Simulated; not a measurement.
# Do energy and pressure agree? Two volumes of C (R-3m, 2 atoms in the cell)

```xyz
2
Lattice="0.0000 1.7924 1.7924 1.7924 0.0000 1.7924 1.7924 1.7924 0.0000" Properties=species:S:1:pos:R:3 pbc="T T T"
C      0.0289     0.0289     0.0289
C      0.8962     0.8962     0.8962
```

Method of the run: PBE (plane waves, PAW).

Settings: basis.ecutwfc = 1010 eV; kpoints.mp_grid.grid = 12 12 12; hamiltonian.xc = pbe; hamiltonian.pseudopotentials = {kind: paw} (the program's default PAW files); scf.occupations.method = fermi_dirac; scf.occupations.width = 0.01 eV. This cutoff ends a ladder whose last two steps agree within 1 meV/atom.

The second cell is the first with its lattice scaled by 0.98, at the same fractional positions.

The starting cell has typed, rounded lattice constants, without a prior relaxation at this level. Its lattice was rescaled by up to half a per cent. One atom was moved a little off its site on purpose. Forces in the first cell exceed 1 eV/Å. The program's pressure includes its estimate of the finite-basis (Pulay) stress.

| cell | volume (Å³/atom) | pressure (GPa) | F less the first cell's (meV/atom) |
|---|---|---|---|
| first | 5.7586 | -3.84 | 0.00 |
| second | 5.4200 | 24.49 | ? |

Question: Estimate the energy of the second cell from the pressures, and the bulk modulus between the two volumes.

Answer: With P = −dF/dV, the trapezoid gives ΔF ≈ −(P₁ + P₂)/2 · ΔV = −(10.325 GPa) · (-0.3386 Å³) = 21.82 meV/atom (1 eV/Å³ = 160.22 GPa). The modulus at fixed fractional positions is B = −ΔP/Δln V = 468 GPa, a mean over the interval. P(V) is curved, so the trapezoid lies high by about |ΔV|³·B·(1 + B′)/(12·V̄²) = 1.51 meV/atom for an assumed B′ = 4, which leaves 20.31 meV/atom. The runs gave 20.43 meV/atom, a miss of 0.12 meV/atom. Cases were kept where this miss is small, so the page shows the method and is no test of it.

Left out of this page: 15 runs of the series outside the window shown, repeating another row's setting, or not comparable.

Keys are those of the program.
